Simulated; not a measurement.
Be2C (model structure, from the CdI2 type, P-3m1, No. 164): band gap by level of theory

No measured value is used here.

| level (code) | value (eV) |
|---|---|
| LDA | 0.00 |
| PBE | 0.00 |
| PBEsol | 0.00 |
| HSE06 | ? |

Problem. Complete the blanks.

Solution. 
- HSE06, value (eV): 0.56 (indirect)

Computed values are for a static lattice. A gap of zero means that the bands touch or overlap; how far they overlap is not shown.  HSE06: PBE has no gap here, and a hybrid on a coarse mesh can open a false one. Values are at the PBE-D3(BJ) cell. Cutoffs and k meshes differ between the levels. The program's density-functional and Hartree–Fock values are scalar-relativistic unless marked +SOC, with PAW data made under PBE.

A model structure was made by putting elements into a prototype or built by hand; it is no filed structure, need not be a known phase, and can be a saddle point held by its symmetry.
